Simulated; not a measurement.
Consider Mg$_{2}$Ge in the anti-fluorite structure (space group Fm-3m, No. 225).

```xyz
3
Lattice="0.0000 3.2106 3.2106 3.2106 0.0000 3.2106 3.2106 3.2106 0.0000" Properties=species:S:1:pos:R:3 pbc="T T T"
Mg     1.6053     1.6053     1.6053
Mg     4.8159     4.8159     4.8159
Ge     0.0000     0.0000     0.0000
```

Cartesian axes are those of the cell as printed.

The values are results of plane-wave PAW DFT at the PBE level (unnamed code 420 eV), no spin-orbit coupling, not measurements.

For the base:

- Smallest direct gap: 0.95 eV

One thing is altered: tensile biaxial strain of 1.50 % in the plane normal to [001], as in epitaxy on a mismatched substrate; the out-of-plane cell vector and the atoms relax.

Problem. How does this affect the energy relative to the base, ratio −ε⊥/ε∥, smallest direct gap and in-plane stress?

Solution. The energy increases by 3.6 meV/atom; the ratio −ε⊥/ε∥ comes out as 0.38; the smallest direct gap falls by 0.20 eV, from 0.95 eV to 0.75 eV; the mean in-plane stress (compression positive) comes out as -1.7 GPa.

Whether these cells are dynamically stable was not tested. A zero or small gap of Mg2Ge can be the functional's error rather than a property of the material.
